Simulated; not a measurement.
Start of a relaxation of (ZnO)6/(CdO)6 wurtzite (0001) superlattice on CdO (CdO held in this type, which need not be the stable form):

```
CELL_PARAMETERS angstrom
      3.66995     0.00000     0.00000
     -1.83498     3.17827     0.00000
      0.00000     0.00000    31.91371
ATOMIC_POSITIONS crystal
  Zn 0.33333 0.66667 0.00000
  O  0.33333 0.66667 0.05704
  Zn 0.66667 0.33333 0.07585
  O  0.66667 0.33333 0.13289
  Zn 0.33333 0.66667 0.15170
  O  0.33333 0.66667 0.20874
  Zn 0.66667 0.33333 0.22755
  O  0.66667 0.33333 0.28459
  Zn 0.33333 0.66667 0.30341
  O  0.33333 0.66667 0.36045
  Zn 0.66667 0.33333 0.37926
  O  0.66667 0.33333 0.43630
  Cd 0.33333 0.66667 0.45882
  O  0.33333 0.66667 0.52711
  Cd 0.66667 0.33333 0.54963
  O  0.66667 0.33333 0.61793
  Cd 0.33333 0.66667 0.64045
  O  0.33333 0.66667 0.70874
  Cd 0.66667 0.33333 0.73127
  O  0.66667 0.33333 0.79956
  Cd 0.33333 0.66667 0.82208
  O  0.33333 0.66667 0.89037
  Cd 0.66667 0.33333 0.91290
  O  0.66667 0.33333 0.98119
```

These are PBE (plane waves to 420 eV, PAW) values and carry that method's errors. Spin–orbit coupling is left out. Its k-point mesh 12×12×1, Fermi–Dirac width 0.01 eV.

Held fixed: cell quantities a, b, angles; free forces relaxed under 0.02 eV/Å.

### Question
What does it relax into, and how much energy is released?

### Answer
The energy falls by 1.179 eV, and the end has space group P3m1, which the start had and the run cannot lower.

```
CELL_PARAMETERS angstrom
      3.66995     0.00000     0.00000
     -1.83498     3.17827     0.00000
      0.00000     0.00000    30.36369
ATOMIC_POSITIONS crystal
  Zn 0.33333 0.66667 0.00292
  O  0.33333 0.66667 0.06873
  Zn 0.66667 0.33333 0.07474
  O  0.66667 0.33333 0.14091
  Zn 0.33333 0.66667 0.14718
  O  0.33333 0.66667 0.21333
  Zn 0.66667 0.33333 0.21945
  O  0.66667 0.33333 0.28562
  Zn 0.33333 0.66667 0.29167
  O  0.33333 0.66667 0.35762
  Zn 0.66667 0.33333 0.36478
  O  0.66667 0.33333 0.43167
  Cd 0.33333 0.66667 0.44830
  O  0.33333 0.66667 0.52395
  Cd 0.66667 0.33333 0.54272
  O  0.66667 0.33333 0.61809
  Cd 0.33333 0.66667 0.63698
  O  0.33333 0.66667 0.71242
  Cd 0.66667 0.33333 0.73109
  O  0.66667 0.33333 0.80676
  Cd 0.33333 0.66667 0.82493
  O  0.33333 0.66667 0.90106
  Cd 0.66667 0.33333 0.91808
  O  0.66667 0.33333 0.99482
```
